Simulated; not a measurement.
**Pressure series in ZnSiP2**

Start from ZnSiP₂ in the chalcopyrite structure (space group I-42d, No. 122; a = 5.4185 Å, c = 10.5397 Å).

Cell and atoms are relaxed at each pressure.

Computed with PBE (PAW, without spin-orbit coupling).

```csv
change,lattice parameter a,electron mass,c/a ratio
base,5.419 Å,"1.5 mₑ along c, 0.26 mₑ across (at Γ)",1.945
pressure −2 GPa,5.465 Å,"1.5 mₑ along c, 0.27 mₑ across (at Γ)",1.944
pressure −1 GPa,5.441 Å,"1.5 mₑ along c, 0.26 mₑ across (at Γ)",1.944
pressure 0.9 GPa,5.399 Å,"1.4 mₑ along c, 0.26 mₑ across (at Γ)",1.946
pressure 2.1 GPa,5.375 Å,"1.4 mₑ along c, 0.26 mₑ across (at Γ)",1.946
pressure 4.5 GPa,5.332 Å,"1.4 mₑ along c, 0.25 mₑ across (at Γ)",1.946
pressure 9 GPa,5.261 Å,"1.3 mₑ along c, 0.24 mₑ across (at Γ)",1.947
pressure 15 GPa,5.183 Å,"1.3 mₑ along c, 0.24 mₑ across (at Γ)",1.947
pressure 22.5 GPa,5.103 Å,"1.3 mₑ along c, 0.23 mₑ across (at Γ)",1.946
pressure 30 GPa,5.037 Å,"1.3 mₑ along c, 0.23 mₑ across (at Γ)",1.945
```

The levels and masses belong to the bands next to the band gap. Load acts through the strain it causes; cell and atoms are relaxed under it. Masses are band curvatures over ±0.01 Å⁻¹ around the edge. No phonon test of stability was made. No other phases were tried under pressure.
